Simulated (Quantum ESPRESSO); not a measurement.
Several settings converged on KNbO3 (Amm2, 5 atoms in the cell)

```xyz
5
Lattice="4.0184 0.0000 0.0000 0.0000 2.8822 2.8924 0.0000 -2.8822 2.8924" Properties=species:S:1:pos:R:3 pbc="T T T"
K      2.0092     0.0000     3.0116
Nb     0.0000     0.0000     5.7828
O      0.0000     1.4546     1.6259
O      0.0000    -1.4546     1.6259
O      2.0092     0.0000     0.1984
```

Base method: PBEsol, GBRV 1.5 ultrasoft (PBESOL) pseudopotentials (plane waves; Quantum ESPRESSO 7.5).

Base settings: ecutwfc = 40 Ry; ecutrho = 320 Ry; occupations = fixed; potentials = {K: k_pbesol_v1.4.uspp.F.UPF, Nb: nb_pbesol_v1.uspp.F.UPF, O: o_pbesol_v1.2.uspp.F.UPF}; K_POINTS = automatic 2 2 2 0 0 0; nbnd = 24; conv_thr = 1e-10 Ry; mixing_beta = 0.7.

The count of work is k-points × plane waves × bands × iterations; it is no time. Core times come from one kind of shared machine, to one figure; runs under 30 s give none.

**The cutoff for other potential files**

Level: DFT, PBEsol, plane waves, PSlibrary PAW (PBE) pseudopotentials.

In this ladder: pseudopotentials = {K: K.pbe-spn-kjpaw_psl.1.0.0.UPF, Nb: Nb.pbe-spn-kjpaw_psl.1.0.0.UPF, O: O.pbe-n-kjpaw_psl.0.1.UPF}; input_dft = pbesol. Moved along: ecutrho.

The second cell is the first with its lattice scaled by 0.98.

The mesh stays at the base's, so the ladder's end is converged at best in this setting alone.

Only quantities that move along the ladder and can be compared are tabulated; the gap is left out on so coarse a mesh.

```csv
ecutwfc,free energy less the last step's (meV/atom),energy of the compressed cell less the first (meV/atom),pressure (GPa),largest difference of a force vector from the last step's (eV/Å),count of work / last,core time / last (rough)
25 Ry,2195.12,101.88,-106.80,0.137,0.086,–
30 Ry,641.14,-14.04,-44.86,0.220,0.12,–
38 Ry,79.18,-2.37,-11.18,0.011,0.20,–
47 Ry,26.17,-2.74,-6.05,0.005,0.26,–
55 Ry,18.61,-2.89,-6.13,0.002,0.35,0.4
66 Ry,7.93,-3.08,-6.07,0.001,0.46,0.4
82 Ry,2.23,-2.94,-5.75,0.000,0.65,0.5
110 Ry,0.00,-2.95,-5.74,0.000,1.0,1
```

Coarsest ecutwfc that holds the pressure within 0.2 GPa of the last step, with all finer ones: 82 Ry; the step before is off by 0.33 GPa.

Coarsest ecutwfc that holds the energy of the compressed cell less the first within 2 meV/atom of the last step, with all finer ones: 38 Ry, at 0.20 of the last step's count of work; the step before is off by 11 meV/atom.

Coarsest ecutwfc that holds the forces within 0.02 eV/Å of the last step, with all finer ones: 38 Ry, at 0.20 of the last step's count of work; the step before is off by 0.22 eV/Å.

At the lowest cutoff the pressure lies 101 GPa under the last step's, the usual sign of Pulay stress in an incomplete plane-wave basis.

**The density cutoff**

The second cell is the first with its lattice scaled by 0.98.

The mesh stays at the base's, so the ladder's end is converged at best in this setting alone.

Only quantities that move along the ladder and can be compared are tabulated; the gap is left out on so coarse a mesh.

| ecutrho | free energy less the last step's (meV/atom) | energy of the compressed cell less the first (meV/atom) | pressure (GPa) | largest difference of a force vector from the last step's (eV/Å) | core time / last (rough) |
|---|---|---|---|---|---|
| 80 Ry | -47.98 | -2.47 | -2.16 | 0.024 | – |
| 120 Ry | -3.44 | -3.81 | -6.69 | 0.004 | – |
| 160 Ry | -1.98 | -3.98 | -6.42 | 0.004 | – |
| 200 Ry | -0.38 | -4.34 | -6.65 | 0.003 | – |
| 240 Ry | -0.50 | -4.30 | -6.58 | 0.001 | – |
| 320 Ry | -0.08 | -4.34 | -6.63 | 0.000 | 0.4 |
| 400 Ry | 0.01 | -4.36 | -6.62 | 0.000 | 0.5 |
| 480 Ry | -0.04 | -4.36 | -6.62 | 0.000 | 0.5 |
| 640 Ry | 0.00 | -4.36 | -6.62 | 0.000 | 1 |

Coarsest ecutrho that holds the energy of the compressed cell less the first within 0.2 meV/atom of the last step, with all finer ones: 200 Ry; the step before is off by 0.38 meV/atom.

Coarsest ecutrho that holds the forces within 0.01 eV/Å of the last step, with all finer ones: 120 Ry; the step before is off by 0.024 eV/Å.

Coarsest ecutrho that holds the pressure within 1 GPa of the last step, with all finer ones: 120 Ry; the step before is off by 4.5 GPa.

The energy difference between the two cells stays within 1 meV/atom of the last step's from 120 Ry on, the total only from 200 Ry on: much of the error is common to both cells and cancels.

On the base run: the starting cell comes from a database of computed structures (which also holds hypothetical and non-ambient phases and stackings), without a prior relaxation at this level. Its lattice was rescaled by up to half a per cent. One atom was moved a little off its site on purpose. In the base run, with a pressure of about -7 GPa the cell is away from its equilibrium volume at this level. In the base run, forces exceed 1 eV/Å. The mesh is very coarse (it stands for a supercell whose shortest vector is 8 Å): a converged loop gives no converged values here.
